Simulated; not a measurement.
Input and output of a self-consistent single point for LaCuSeO (P4mm, 8 atoms in the cell) (unnamed code)

Method of the run: PBEsol, default PAW files made with PBE (plane waves; the unnamed code).

Input:

Unnamed-code input:
```yaml
# LaCuSeO
crystal:
  lattice:
    - [4.081719, 0.000000, 0.000000]
    - [0.000000, 4.081719, 0.000000]
    - [0.000000, 0.000000, 8.851014]
  atoms:
    - { symbol: La, position: [0.000000, 0.500000, 0.865629] }
    - { symbol: La, position: [0.500000, 0.000000, 0.140020] }
    - { symbol: Cu, position: [0.500000, 0.500000, 0.500000] }
    - { symbol: Cu, position: [0.000000, 0.000000, 0.500000] }
    - { symbol: Se, position: [0.000000, 0.500000, 0.330790] }
    - { symbol: Se, position: [0.500000, 0.000000, 0.669210] }
    - { symbol: O, position: [0.500000, 0.500000, 0.000000] }
    - { symbol: O, position: [0.000000, 0.000000, 0.000000] }
basis:
  ecutwfc: 420.0 eV
kpoints:
  mp_grid: { grid: [6, 6, 3] }
hamiltonian:
  xc: pbesol
  pseudopotentials: { kind: paw }
scf:
  occupations: { method: fermi_dirac, width: 0.05 eV }
output:
  forces: true
  eigenvalues: true
  stress: true
```

The program printed (abridged):

```
WARN dft: RAYON_NUM_THREADS=1 ignored (pool sized by the plan → 1); use --threads N
Pseudopotentials: kind: paw
Pseudopotential: La, paw, valence charge 11
Pseudopotential: Cu, paw, valence charge 19
Pseudopotential: Se, paw, valence charge 16
Pseudopotential: O, paw, valence charge 6
Crystal: 8 atoms, lattice volume = 147.462 Å³
Basis set: ecut = 420 eV, 2901 PW (Γ), exchange–correlation on 60×60×120 points (8 copies of the dense FFT grid, shifted against one another)
Bands: 63, of which v1, the nominal top of the filled ones, is band 52 counted from 1 (51 counted from 0)
Symmetry: 8 space group operations
Space group: P4mm (ITA 99), of the structure as read, at distance tolerance 5.3e-5 Å
k-points: 20 of 108 (time reversal used)
PAW frozen core: La, regenerated for the run's functional, and the local potential with it
PAW frozen core: Cu, regenerated for the run's functional, and the local potential with it
PAW frozen core: Se, regenerated for the run's functional, and the local potential with it
PAW frozen core: O, regenerated for the run's functional, and the local potential with it
Initial density: superposition of atomic densities (neutral atoms: chi_scale 0, normalization atom), corrected by the library's trained network
Initial wavefunctions: pseudopotential atomic-orbital guess
Eigensolver: davidson
Functional: x = pbesol(κ = 0.804, μ = 0.12345679012345678), c = pbesol(β = 0.046)
SCF iter   1: F=—  HF=-37481.354528 eV  |F-HF|=—  |Δ(HF+E_count)|=         —  Δρ=1.28e-2  dr2=1.93e-1  ethr=1.77e-3  ⟨swp⟩=6.8  Hψ=4533  notcnv=0
all-band conjugate gradients solve this SCF's bands
preconditioner: auto → Resta (q_TF=auto, 2.574 Å⁻¹)
SCF iter   2: F=—  HF=-37481.325216 eV  |F-HF|=—  |Δ(HF+E_count)|=   2.93e-2  Δρ=6.95e-3  dr2=5.11e-2  ethr=1.85e-4  ⟨swp⟩=3.0  Hψ=2689  notcnv=0  defer=72
SCF iter   3: F=—  HF=-37481.314040 eV  |F-HF|=—  |Δ(HF+E_count)|=   1.12e-2  Δρ=3.22e-3  dr2=1.05e-2  ethr=4.91e-5  ⟨swp⟩=2.3  Hψ=2382  notcnv=0  defer=72
SCF iter   4: F=—  HF=-37481.312597 eV  |F-HF|=—  |Δ(HF+E_count)|=   1.44e-3  Δρ=1.09e-3  dr2=2.00e-3  ethr=1.01e-5  ⟨swp⟩=2.0  Hψ=1451  notcnv=0  defer=72
SCF iter   5: F=—  HF=-37481.312445 eV  |F-HF|=—  |Δ(HF+E_count)|=   1.52e-4  Δρ=3.14e-4  dr2=1.41e-4  ethr=1.92e-6  ⟨swp⟩=2.0  Hψ=1793  notcnv=0  defer=72
SCF iter   6: F=—  HF=-37481.312470 eV  |F-HF|=—  |Δ(HF+E_count)|=   2.52e-5  Δρ=1.23e-4  dr2=1.70e-5  ethr=1.36e-7  ⟨swp⟩=2.0  Hψ=2151  notcnv=0  defer=72
SCF iter   7: F=—  HF=-37481.312418 eV  |F-HF|=—  |Δ(HF+E_count)|=   5.21e-5  Δρ=2.75e-5  dr2=8.55e-7  ethr=1.64e-8  ⟨swp⟩=2.0  Hψ=2135  notcnv=0  defer=72
SCF iter   8: F=—  HF=-37481.312419 eV  |F-HF|=—  |Δ(HF+E_count)|=   4.76e-7  Δρ=1.93e-5  dr2=4.93e-7  ethr=8.22e-10  ⟨swp⟩=2.0  Hψ=1722  notcnv=0  defer=72
SCF iter   9: F=-37481.312419 eV  HF=-37481.312419 eV  |F-HF|=2.82e-8  |Δ(HF+E_count)|=   1.81e-8  Δρ=3.43e-6  dr2=1.47e-8  ethr=9.62e-11  ⟨swp⟩=9.6  Hψ=5487  notcnv=0
SCF 1 converged in 9 iterations: F = -37481.312419 eV  dr2 = 1.47e-8
SCF converged after 9 iterations
Free energy (F): -37481.312419 eV
Harris-Foulkes:  -37481.312419 eV  (|F-HF|=2.82e-8)
Internal energy: -37481.312418 eV  (E = F + TS)
E sigma→0 (E₀):  -37481.312418 eV
Entropy (-TS):   -0.000000 eV (-0.000 meV/atom)
Fermi energy:    12.374434 eV
--- Per-component energies (eV) ---
  E_band       = -1581.411698
  E_kinetic    = 1572.876565
  E_local      = -19353.522528  (includes V_loc(G=0)·N_el)
  E_nonlocal   = -87.484714
  E_hartree    = 8948.070847
  E_xc         = -806.209569
  E_vxc        = -907.358913  (∫ρ·V_xc dr)
  E_paw        = -17971.390585  (= ΣΔE_a)
  E_vpaw       = -702.080262  (= ΣTr[D̂ρ^β])
  E_aug_tail   = 0.004058  (compensation charges beyond the density's cutoff)
  E_ewald      = -9786.495393
  E_core_change = 2.838900  (= ΣΔE_core)
  E_smearing   = -0.000000  (= −TS)
  E_closure    = 0.000000  (closes the sum)
  Σ components = -37481.312419   (vs F -37481.312419, Δ=0.00e0)
--- Forces (eV/Å), atoms counted from 1 ---
  atom   1  La    -0.00000000     0.00000000    -0.31512004
  atom   2  La     0.00000000     0.00000000    -0.04937116
  atom   3  Cu     0.00000000     0.00000000     0.02525795
  atom   4  Cu    -0.00000000     0.00000000     0.02525795
  atom   5  Se    -0.00000000     0.00000000     0.19571721
  atom   6  Se     0.00000000     0.00000000    -0.25282162
  atom   7  O      0.00000000     0.00000000     0.18554009
  atom   8  O     -0.00000000     0.00000000     0.18554009
  max |Σ_I F_I| component: 4.67e-7 eV/Å
--- Stress (GPa, compression-positive) ---
       -4.491073       0.000000       0.000000
        0.000000      -4.491073       0.000000
        0.000000       0.000000      -3.888068
  P = ⅓ Tr σ = -4.2901 GPa (-42.901 kbar)
  The stress holds the Pulay correction. Without it, at fixed plane waves, as pw.x and ABINIT print it: P = -4.4829 GPa
--- Band table (eV; the first three rows and the last of 20) ---
  k-point 0: bands = ["-99.8340", "-99.8325", "-57.3942", "-57.3921", "-57.3893", "-57.3893", "-57.3771", "-57.3771", "-36.0661", "-36.0661", "-36.0637", "-36.0627", "-36.0626", "-36.0037", "-36.0037", "-36.0007", "-35.9996", "-35.9984", "-20.4024", [...]
  k-point 1: bands = ["-99.8340", "-99.8325", "-57.3942", "-57.3921", "-57.3893", "-57.3893", "-57.3771", "-57.3771", "-36.0661", "-36.0661", "-36.0637", "-36.0627", "-36.0626", "-36.0037", "-36.0037", "-36.0007", "-35.9996", "-35.9984", "-20.4024", [...]
  k-point 2: bands = ["-99.8339", "-99.8326", "-57.3941", "-57.3922", "-57.3885", "-57.3885", "-57.3779", "-57.3779", "-36.0661", "-36.0661", "-36.0637", "-36.0627", "-36.0626", "-36.0037", "-36.0037", "-36.0007", "-35.9996", "-35.9984", "-20.3785", [...]
  k-point 19: bands = ["-99.8332", "-99.8332", "-57.3931", "-57.3931", "-57.3913", "-57.3896", "-57.3770", "-57.3753", "-36.0662", "-36.0662", "-36.0634", "-36.0628", "-36.0625", "-36.0037", "-36.0037", "-36.0006", "-35.9993", "-35.9985", [...]
```

The run converged in 9 iterations.

The starting cell comes from a database of computed structures (which also holds hypothetical and non-ambient phases and stackings), without a prior relaxation at this level. Its lattice was rescaled by up to half a per cent. One atom was moved a little off its site on purpose. With a pressure of about -4 GPa the cell is away from its equilibrium volume at this level. The unnamed code's pressure includes its estimate of the finite-basis (Pulay) stress.
